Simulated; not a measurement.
## KBr, response to strain

Consider KBr in the rock salt structure (space group Fm-3m, No. 225; a = 6.5491 Å). Axes: x, y, z lie along the cube axes.

Strains are applied to the cell and any free atomic positions relax; under biaxial strain the out-of-plane vector relaxes too.

Computed with DFT with PBEsol, PAW potentials and a 420 eV plane-wave cutoff, no spin-orbit coupling.

Notes on the quantities. energy relative to the base: free energy F.

```tsv
biaxial strain, plane normal [111], relaxed out of plane (%)	energy relative to the base (meV/atom)
0	0.0
0.42	0.1
0.83	0.3
1.25	0.7
1.67	1.2
2.08	?
2.5	2.7
```

Question: Fit ΔE = Aε² + Bε³ (ε in %) to the rows shown and predict the withheld row.

Answer: Least squares on the printed values gives A = 0.444 and B = -0.0050 meV/atom (largest residual 0.0 meV/atom); this predicts 1.9 meV/atom, and the run gives 1.9 meV/atom, in agreement.

No phonon test of stability was made.
